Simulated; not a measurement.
The structure below was relaxed with Kohn–Sham DFT with the r2SCAN functional, run with PAW and 500 eV plane waves, no spin-orbit coupling.

```yaml
crystal:
  lattice:
    - [0.00000, 2.73940, 2.73940]
    - [2.73940, 0.00000, 2.73940]
    - [2.73940, 2.73940, 0.00000]
  atoms:
    - { symbol: P, position: [0.75000, 0.75000, 0.75000] }
    - { symbol: Al, position: [0.00000, 0.00000, 0.00000] }
```

### Question
Find the space group and the Wyckoff positions.

### Answer
Space group F-43m (No. 216); a = 5.4788 Å, b = 5.4788 Å, c = 5.4788 Å, α = 90.00°, β = 90.00°, γ = 90.00°

```
atom  site  symmetry       x       y       z
----  ----  --------  ------  ------  ------
P       4c      -43m  0.2500  0.2500  0.2500
Al      4a      -43m  0.0000  0.0000  0.0000
```

Stability against distortions was not tested. The cell was made from InP by this change: In → Al.
